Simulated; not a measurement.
Structure of amorphous Si24O24C12N12 (periodic cell): The frame is taken from the quench, at a set temperature of 300 K (mean kinetic temperature of the stretch 412 K), run with the CHGNet potential and a short-range wall. O and N atoms were pushed apart under 1.9 Å during the dynamics, to hinder bonds among them. The volume is set by the preparation, not predicted. It is a model cell: composition and starting density were chosen by hand, and all elements were melted together. Levels lie close to the Fermi energy in this frame, and no moments were tried. The stretch lasted under a few ps.

```
CNO2Si2
1.0
    9.89293     0.00000     0.00000
    0.00000     9.89293     0.00000
    0.00000     0.00000     9.89293
Si O C N
24 24 12 12
Direct
  0.59222   0.46844   0.31310
  0.30726   0.57154   0.32139
  0.21612   0.05291   0.05482
  0.55947   0.98644   0.19403
  0.90051   0.77045   0.39843
  0.61258   0.05942   0.93168
  0.51994   0.05456   0.42410
  0.87027   0.05155   0.95705
  0.02339   0.13087   0.64364
  0.79617   0.17213   0.67335
  0.13683   0.83179   0.71008
  0.98455   0.25354   0.17899
  0.20900   0.36942   0.54494
  0.72996   0.70185   0.13303
  0.60524   0.42852   0.73610
  0.81602   0.50670   0.92788
  0.29962   0.28801   0.05724
  0.32843   0.81809   0.95808
  0.81366   0.08007   0.37753
  0.97038   0.56165   0.75211
  0.54510   0.44061   0.04206
  0.31576   0.87098   0.38152
  0.76613   0.56267   0.55657
  0.26091   0.16114   0.34080
  0.20783   0.50315   0.44511
  0.74066   0.10326   0.53021
  0.27552   0.16443   0.94310
  0.09818   0.22196   0.76464
  0.90275   0.19723   0.31694
  0.90300   0.17979   0.05665
  0.06805   0.97615   0.66999
  0.44681   0.84579   0.84135
  0.63712   0.55558   0.16805
  0.21155   0.99553   0.36991
  0.15546   0.23252   0.46985
  0.84726   0.70423   0.24904
  0.63053   0.56397   0.65269
  0.71222   0.47108   0.42524
  0.88311   0.93334   0.39239
  0.90665   0.50900   0.61310
  0.01991   0.71791   0.72789
  0.70875   0.31418   0.68163
  0.32973   0.92686   0.08137
  0.66236   0.06723   0.30450
  0.80389   0.66917   0.98291
  0.27487   0.73334   0.29730
  0.78362   0.72719   0.51161
  0.46056   0.55400   0.37784
  0.67594   0.87383   0.11466
  0.51046   0.29957   0.27813
  0.49609   0.27452   0.12134
  0.37129   0.54092   0.03074
  0.34230   0.86840   0.55448
  0.17422   0.19484   0.17968
  0.11155   0.93792   0.97282
  0.12928   0.34370   0.72036
  0.43721   0.21283   0.36405
  0.44216   0.98443   0.58829
  0.49071   0.97490   0.81553
  0.36656   0.35576   0.61293
  0.72755   0.95551   0.01268
  0.45779   0.04202   0.70437
  0.44759   0.37187   0.70047
  0.18281   0.85383   0.88254
  0.34850   0.65701   0.99508
  0.27220   0.78187   0.62517
  0.10333   0.45053   0.78953
  0.76226   0.09394   0.82083
  0.47505   0.91515   0.32144
  0.63536   0.46537   0.90660
  0.98390   0.93686   0.95708
  0.53660   0.13559   0.08350
```

Calculation: PBE, scalar-relativistic without spin-orbit coupling (plane waves to 420 eV, PAW). Sampling: the zone centre alone; Fermi-Dirac width 0.02 eV; no spin polarisation. One k-point is coarse where levels lie close to the Fermi energy, as here: forces can move by some tenths of an eV/Å on a denser mesh.

Problem. What static pressure (without the ions' kinetic part) does the frame have on this sampling and cutoff?

Solution. 4.46 GPa

Problem. Which atoms bear the largest forces, and how large is the r.m.s. force component?

Solution. C58 (5.44 eV/Å along [-0.54, -0.47, -0.70]), N62 (5.09 eV/Å along [0.65, -0.03, 0.76]), C55 (4.89 eV/Å along [-0.59, -0.45, -0.67]), C53 (4.34 eV/Å along [0.89, 0.29, 0.36]), Si23 (4.32 eV/Å along [-0.44, 0.61, -0.66]), C50 (3.46 eV/Å along [-0.08, 0.28, -0.96]), C56 (3.41 eV/Å along [-0.15, 0.95, -0.26]), Si22 (3.30 eV/Å along [0.34, -0.37, -0.87]). The r.m.s. component is 1.31 eV/Å.
